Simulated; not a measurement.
```cif
data_O4Sn2
_chemical_formula_sum 'Sn2 O4'
_space_group_name_H-M_alt 'P42/mnm'
_space_group_IT_number 136
_space_group_name_Hall '-P 4n 2n'
_cell_length_a 4.76918
_cell_length_b 4.76918
_cell_length_c 3.21200
_cell_angle_alpha 90.000
_cell_angle_beta 90.000
_cell_angle_gamma 90.000
loop_
_atom_site_label
_atom_site_type_symbol
_atom_site_symmetry_multiplicity
_atom_site_Wyckoff_symbol
_atom_site_fract_x
_atom_site_fract_y
_atom_site_fract_z
_atom_site_occupancy
Sn1 Sn 2 a 0.00000 0.00000 0.00000 1
O1 O 4 f 0.30628 0.30628 0.00000 1
```

Levels: band masses from PBEsol with spin-orbit coupling, rigid bands; dielectric response from LDA.

Task: How strongly do carriers couple to polar optical modes here, and what mobility does that allow at 300 K?

Result: electrons: mass 0.190 mₑ, α = 0.87, about 600 cm²/(V·s) by the iterated Boltzmann equation for weak coupling; holes: mass 1.55 mₑ, α = 2.5, intermediate coupling to a stiff mode, where neither simple mobility formula holds (ε∞ 4.5, static ε 12.0, LO 65 meV).

Model: isotropic Fröhlich coupling of one parabolic band to one effective longitudinal optical (LO) phonon, from the dielectric constants and phonon modes at the zone centre, chosen so that α equals the sum over the polar modes. Acoustic, nonpolar, intervalley and impurity scattering are left out, and they lower the mobility further; with several valleys or bands the averaged mass is a rough stand-in. Semilocal functionals tend to overestimate ε∞, which makes α low and the mobility high.
